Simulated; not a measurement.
Convergence test for SnSe (Pnma, 8 atoms in the cell)

```xyz
8
Lattice="11.3798 0.0000 0.0000 0.0000 4.0256 0.0000 0.0000 0.0000 4.5862" Properties=species:S:1:pos:R:3 pbc="T T T"
Sn     7.0417     3.0192     1.7269
Sn     4.3381     1.0064     2.8593
Sn    10.0280     1.0064     4.0200
Sn     1.3518     3.0192     0.5662
Se     1.6905     1.0064     2.3352
Se     9.6894     3.0192     2.2510
Se     3.9994     3.0192     0.0421
Se     7.3804     1.0064     4.5441
```

Computed with PBE0, PAW files made with PBE (plane waves).

The starting cell comes from a database of computed structures (which also holds hypothetical and non-ambient phases and stackings), without a prior relaxation at this level. Its lattice was rescaled by a random factor within 2.5 % of one. In the base run, with a pressure of about 3 GPa the cell is away from its equilibrium volume at this level. The program's pressure includes its estimate of the finite-basis (Pulay) stress. Another mesh or the band path of this cell gives a smaller gap, so this value is not converged in the mesh.

Held fixed: basis.ecutwfc = 420 eV; kpoints.mp_grid.shift = 0.5 0.5 0.5; hamiltonian.xc = pbe0; hamiltonian.pseudopotentials = {kind: paw} (the program's default PAW files); scf.occupations.method = fixed.

The k-point mesh was refined from run 1 to run 5: kpoints.mp_grid.grid = 1 1 1, 1 2 2, 1 3 2, 1 3 3, 2 3 3. Energies are per atom, relative to the last run, which is not converged itself: the energy and the gap still change strongly in the last step, where the mesh is first refined along the long axis.

```csv
run,ΔF (meV/atom),pressure (GPa),largest force (eV/Å),gap on the mesh (eV),k-points,iterations
1,-2364.4,-12.74,2.890,5.735,1,18
2,-64.1,2.96,0.593,3.966,1,21
3,-44.7,3.42,0.519,3.729,2,22
4,-55.3,3.16,0.635,3.510,4,21
5,0.00,3.66,0.527,2.782,4,21
```

Keys are those of the program.
